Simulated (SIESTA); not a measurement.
## Several settings converged on NaF (Fm-3m, 2 atoms in the cell)

```
CELL_PARAMETERS angstrom
      0.00000     2.32194     2.32194
      2.32194     0.00000     2.32194
      2.32194     2.32194     0.00000
ATOMIC_POSITIONS crystal
  Na 0.00000 0.00000 0.00000
  F  0.50000 0.50000 0.50000
```

Base method: GGA PBE, numerical atomic orbitals DZP, PseudoDojo PBE standard norm-conserving potentials (rewritten from UPF to PSML) (SIESTA).

Base settings: XC.functional = GGA; XC.authors = PBE; potentials = PseudoDojo PBE standard; PAO.BasisSize = DZP; PAO.EnergyShift = 0.005 Ry; MeshCutoff = 350 Ry; kgrid.MonkhorstPack = 7 7 7; OccupationFunction = FD; ElectronicTemperature = 10 meV; MaxSCFIterations = 150.

Core times come from one kind of shared machine, to one figure; runs under 30 s give none.

**The force threshold of a relaxation**

On NaF (I4mm, 2 atoms in the cell): one atom moved by 0.15 angstrom.

In this ladder: MD.TypeOfRun = FIRE; MD.Steps = 40.

The mesh stays at the base's, so the ladder's end is converged at best in this setting alone.

Only quantities that move along the ladder and can be compared are tabulated.

| MD.MaxForceTol | free energy less the last step's (meV/atom) | largest force left (eV/Å) | relaxation steps | core time / last (rough) |
|---|---|---|---|---|
| 0.2 eV/Ang | 3.31 | 0.1964 | 4 | 0.2 |
| 0.1 eV/Ang | 0.42 | 0.0675 | 5 | 0.2 |
| 0.05 eV/Ang | 0.17 | 0.0426 | 11 | 0.5 |
| 0.03 eV/Ang | 0.03 | 0.0189 | 13 | 0.5 |
| 0.02 eV/Ang | 0.03 | 0.0189 | 13 | 0.6 |
| 0.01 eV/Ang | 0.00 | 0.0062 | 14 | 0.4 |
| 0.005 eV/Ang | 0.00 | 0.0042 | 25 | 1 |
| 0.002 eV/Ang | 0.00 | 0.0017 | 27 | 0.8 |
| 0.001 eV/Ang | 0.00 | 0.0005 | 28 | 1 |

Coarsest MD.MaxForceTol that holds the free energy within 0.1 meV/atom of the last step, with all finer ones: 0.03 eV/Ang; the step before is off by 0.17 meV/atom.

Coarsest MD.MaxForceTol that holds the largest force left within 0.005 eV/Å of the last step, with all finer ones: 0.005 eV/Ang; the step before is off by 0.0056 eV/Å.

**The size of the supercell around a displaced atom**

On NaF (Fm-3m, 4 atoms in the cell), and larger cells.

Steps: 2 x 1 x 1 supercell, one F atom moved by 0.02 angstrom along z; 2 x 2 x 1 supercell, one F atom moved by 0.02 angstrom along z; and so on, with the mesh thinned in proportion.

Only quantities that move along the ladder and can be compared are tabulated.

```tsv
atoms	largest change of a force by the displacement (eV/Å)	core time / last (rough)
4	0.0711	0.1
8	0.0845	0.2
16	0.0814	0.3
24	0.0831	0.4
36	0.0848	1
```

State of the largest change of a force by the displacement at the end of the ladder: still drifting one way, by 0.0035 eV/Å over the last two steps, so the last step is no safe reference.

On the base run: the starting cell has typed, rounded lattice constants, without a prior relaxation at this level. Its lattice was rescaled by up to half a per cent. Values carry the incompleteness of an atom-centred basis.
